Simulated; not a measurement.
KTaO3: point defects

Consider a 20-atom supercell of KTaO3 in the cubic perovskite structure (space group Pm-3m, No. 221; a = 4.024 Å) at its relaxed geometry.

One neutral defect a cell, atoms relaxed at fixed cell.

Calculations: Kohn–Sham DFT with the PBE functional, run with PAW and 420 eV plane waves, scalar-relativistic without spin-orbit coupling.

| change | total moment of the cell | gap of the supercell | largest displacement of a host atom from its site in the perfect cell | pressure |
|---|---|---|---|---|
| perfect supercell | – | 2.16 eV | – | 0.0 GPa |
| O on a K site (antisite) | 3.0 μB | 0.89 eV | 0.13 Å | 0.3 GPa |
| Li interstitial (started 1.74 Å from the nearest host atom) | 0.0 μB | zero | 0.29 Å | 4.0 GPa |
| Zr on a Ta site | 0.6 μB | zero | 0.06 Å | 6.5 GPa |
| Ta on a K site (antisite), symmetric start | 3.0 μB | zero | 0.07 Å | -1.1 GPa |

The magnetic state is the one reached from the starting moments; the real material's order can differ, and small cells can't hold many antiferromagnetic ones. The cell is small, so the values are those of an ordered compound at a high defect concentration; dilute-limit values will differ. A case with no gap was solved on a k-mesh chosen for an insulator, which is coarse for it. Defects with a symmetric start kept the site's symmetry and may sit on a saddle; the others started slightly shaken. Spin-orbit coupling, missing from the scalar runs, can matter with Ta. Seeded moments were not kept for Li interstitial (started 1.74 Å from the nearest host atom). No Hubbard U is applied, and correlation can decide whether such a compound is a metal.
